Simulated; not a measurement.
## A computed series for MgSe: response to strain

Take MgSe in the rock salt structure (space group Fm-3m, No. 225) as the base.

```
MgSe
1.0
    0.00000     2.72478     2.72478
    2.72478     0.00000     2.72478
    2.72478     2.72478     0.00000
Mg Se
1 1
Cartesian
  0.00000   0.00000   0.00000
  2.72478   2.72478   2.72478
```

Cartesian axes are those of the cell as printed.

Strains are applied to the cell and any free atomic positions relax.

The values are results of plane-wave PAW DFT at the PBEsol level (unnamed code 420 eV), no spin-orbit coupling, not measurements.

Notes on the quantities. energy relative to the base: free energy F.

```json
[
 {"change": "base", "electron mass": "0.49 mₑ along k, 0.23 mₑ across (at X)", "energy relative to the base": "0 meV/atom", "shortest interatomic distance": "272.5 pm", "smallest direct gap": "2.50 eV"},
 {"change": "uniaxial strain ε_zz = −3.00 %", "electron mass": "0.46 mₑ along k, 0.25 mₑ across (at X)", "energy relative to the base": "+8.1 meV/atom", "shortest interatomic distance": "264.3 pm", "smallest direct gap": "2.66 eV"},
 {"change": "uniaxial strain ε_zz = −2.00 %", "electron mass": "0.47 mₑ along k, 0.24 mₑ across (at X)", "energy relative to the base": "+3.5 meV/atom", "shortest interatomic distance": "267.0 pm", "smallest direct gap": "(withheld)"},
 {"change": "uniaxial strain ε_zz = −1.50 %", "electron mass": "0.47 mₑ along k, 0.24 mₑ across (at X)", "energy relative to the base": "+1.9 meV/atom", "shortest interatomic distance": "268.4 pm", "smallest direct gap": "2.58 eV"},
 {"change": "uniaxial strain ε_zz = −1.00 %", "electron mass": "0.48 mₑ along k, 0.24 mₑ across (at X)", "energy relative to the base": "+0.8 meV/atom", "shortest interatomic distance": "(withheld)", "smallest direct gap": "2.55 eV"},
 {"change": "uniaxial strain ε_zz = −0.50 %", "electron mass": "0.48 mₑ along k, 0.24 mₑ across (at X)", "energy relative to the base": "+0.2 meV/atom", "shortest interatomic distance": "271.1 pm", "smallest direct gap": "2.53 eV"},
 {"change": "uniaxial strain ε_zz = +1.00 %", "electron mass": "0.48 mₑ along k, 0.24 mₑ across (at X)", "energy relative to the base": "+0.8 meV/atom", "shortest interatomic distance": "272.5 pm", "smallest direct gap": "2.41 eV"},
 {"change": "uniaxial strain ε_zz = +1.50 %", "electron mass": "0.47 mₑ along k, 0.24 mₑ across (at X)", "energy relative to the base": "+1.7 meV/atom", "shortest interatomic distance": "272.5 pm", "smallest direct gap": "2.36 eV"},
 {"change": "uniaxial strain ε_zz = +2.50 %", "electron mass": "0.47 mₑ along k, 0.24 mₑ across (at X)", "energy relative to the base": "+4.5 meV/atom", "shortest interatomic distance": "272.5 pm", "smallest direct gap": "2.27 eV"},
 {"change": "uniaxial strain ε_zz = +3.00 %", "electron mass": "0.47 mₑ along k, 0.24 mₑ across (at X)", "energy relative to the base": "+6.4 meV/atom", "shortest interatomic distance": "272.5 pm", "smallest direct gap": "2.22 eV"}
]
```

### Question
Fill in the withheld entries from the trend.

### Answer

- uniaxial strain ε_zz = −2.00 %, smallest direct gap: 2.61 eV
- uniaxial strain ε_zz = −1.00 %, shortest interatomic distance: 269.8 pm

Masses are band curvatures over ±0.01 Å⁻¹ around the edge. Along k means along the line from Γ to the band edge. No phonon test of stability was made.
